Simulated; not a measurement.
A structure of (BaTiO3)4/(NaTaO3)4 cubic perovskite (001) superlattice on BaTiO3 (BaTiO3 and NaTaO3 held in this type, which need not be the stable form; untilted, as the cell's symmetry holds it, where a distortion can lie lower) off equilibrium:

```
CELL_PARAMETERS angstrom
      4.01929     0.00000     0.00000
      0.00000     4.01929     0.00000
      0.00000     0.00000    31.74840
ATOMIC_POSITIONS crystal
  Ba 0.00000 0.00000 0.00000
  O  0.50000 0.50000 0.00000
  Ti 0.50000 0.50000 0.06330
  O  0.50000 0.00000 0.06330
  O  0.00000 0.50000 0.06330
  Ba 0.00000 0.00000 0.12660
  O  0.50000 0.50000 0.12660
  Ti 0.50000 0.50000 0.18990
  O  0.50000 0.00000 0.18990
  O  0.00000 0.50000 0.18990
  Ba 0.00000 0.00000 0.25320
  O  0.50000 0.50000 0.25320
  Ti 0.50000 0.50000 0.31650
  O  0.50000 0.00000 0.31650
  O  0.00000 0.50000 0.31650
  Ba 0.00000 0.00000 0.37979
  O  0.50000 0.50000 0.37979
  Ti 0.50000 0.50000 0.44309
  O  0.50000 0.00000 0.44309
  O  0.00000 0.50000 0.44309
  Na 0.00000 0.00000 0.50559
  O  0.50000 0.50000 0.50559
  Ta 0.50000 0.50000 0.56729
  O  0.50000 0.00000 0.56729
  O  0.00000 0.50000 0.56729
  Na 0.00000 0.00000 0.62900
  O  0.50000 0.50000 0.62900
  Ta 0.50000 0.50000 0.69070
  O  0.50000 0.00000 0.69070
  O  0.00000 0.50000 0.69070
  Na 0.00000 0.00000 0.75240
  O  0.50000 0.50000 0.75240
  Ta 0.50000 0.50000 0.81410
  O  0.50000 0.00000 0.81410
  O  0.00000 0.50000 0.81410
  Na 0.00000 0.00000 0.87580
  O  0.50000 0.50000 0.87580
  Ta 0.50000 0.50000 0.93750
  O  0.50000 0.00000 0.93750
  O  0.00000 0.50000 0.93750
```

Level of theory: PBE (plane waves to 420 eV, PAW). No spin–orbit coupling; the runs are not spin-polarised. Its k-point mesh 9×9×1, Fermi–Dirac width 0.05 eV.

### Question
What forces act on the atoms (eV/Å, in the order given), and what is the pressure?

### Answer
```json
[
 {"atom": "Ba1", "Fx": "0.000", "Fy": "0.000", "Fz": "1.049"},
 {"atom": "O2", "Fx": "0.000", "Fy": "0.000", "Fz": "-0.286"},
 {"atom": "Ti3", "Fx": "0.000", "Fy": "0.000", "Fz": "2.023"},
 {"atom": "O4", "Fx": "0.000", "Fy": "0.000", "Fz": "-0.589"},
 {"atom": "O5", "Fx": "0.000", "Fy": "0.000", "Fz": "-0.589"},
 {"atom": "Ba6", "Fx": "0.000", "Fy": "0.000", "Fz": "0.516"},
 {"atom": "O7", "Fx": "0.000", "Fy": "0.000", "Fz": "-1.049"},
 {"atom": "Ti8", "Fx": "0.000", "Fy": "0.000", "Fz": "1.265"},
 {"atom": "O9", "Fx": "0.000", "Fy": "0.000", "Fz": "-0.376"},
 {"atom": "O10", "Fx": "0.000", "Fy": "0.000", "Fz": "-0.376"},
 {"atom": "Ba11", "Fx": "0.000", "Fy": "0.000", "Fz": "0.481"},
 {"atom": "O12", "Fx": "0.000", "Fy": "0.000", "Fz": "-0.994"},
 {"atom": "Ti13", "Fx": "0.000", "Fy": "0.000", "Fz": "1.250"},
 {"atom": "O14", "Fx": "0.000", "Fy": "0.000", "Fz": "-0.375"},
 {"atom": "O15", "Fx": "0.000", "Fy": "0.000", "Fz": "-0.375"},
 {"atom": "Ba16", "Fx": "0.000", "Fy": "0.000", "Fz": "0.611"},
 {"atom": "O17", "Fx": "0.000", "Fy": "0.000", "Fz": "-0.985"},
 {"atom": "Ti18", "Fx": "0.000", "Fy": "0.000", "Fz": "1.434"},
 {"atom": "O19", "Fx": "0.000", "Fy": "0.000", "Fz": "-0.306"},
 {"atom": "O20", "Fx": "0.000", "Fy": "0.000", "Fz": "-0.306"},
 {"atom": "Na21", "Fx": "0.000", "Fy": "0.000", "Fz": "-0.210"},
 {"atom": "O22", "Fx": "0.000", "Fy": "0.000", "Fz": "-0.143"},
 {"atom": "Ta23", "Fx": "0.000", "Fy": "0.000", "Fz": "-2.318"},
 {"atom": "O24", "Fx": "0.000", "Fy": "0.000", "Fz": "0.392"},
 {"atom": "O25", "Fx": "0.000", "Fy": "0.000", "Fz": "0.392"},
 {"atom": "Na26", "Fx": "0.000", "Fy": "0.000", "Fz": "-0.247"},
 {"atom": "O27", "Fx": "0.000", "Fy": "0.000", "Fz": "1.490"},
 {"atom": "Ta28", "Fx": "0.000", "Fy": "0.000", "Fz": "-1.892"},
 {"atom": "O29", "Fx": "0.000", "Fy": "0.000", "Fz": "0.342"},
 {"atom": "O30", "Fx": "0.000", "Fy": "0.000", "Fz": "0.342"},
 {"atom": "Na31", "Fx": "0.000", "Fy": "0.000", "Fz": "-0.252"},
 {"atom": "O32", "Fx": "0.000", "Fy": "0.000", "Fz": "1.455"},
 {"atom": "Ta33", "Fx": "0.000", "Fy": "0.000", "Fz": "-1.923"},
 {"atom": "O34", "Fx": "0.000", "Fy": "0.000", "Fz": "0.351"},
 {"atom": "O35", "Fx": "0.000", "Fy": "0.000", "Fz": "0.351"},
 {"atom": "Na36", "Fx": "0.000", "Fy": "0.000", "Fz": "-0.382"},
 {"atom": "O37", "Fx": "0.000", "Fy": "0.000", "Fz": "1.425"},
 {"atom": "Ta38", "Fx": "0.000", "Fy": "0.000", "Fz": "-1.588"},
 {"atom": "O39", "Fx": "0.000", "Fy": "0.000", "Fz": "0.196"},
 {"atom": "O40", "Fx": "0.000", "Fy": "0.000", "Fz": "0.196"}
]
```

Pressure: -0.04 GPa.
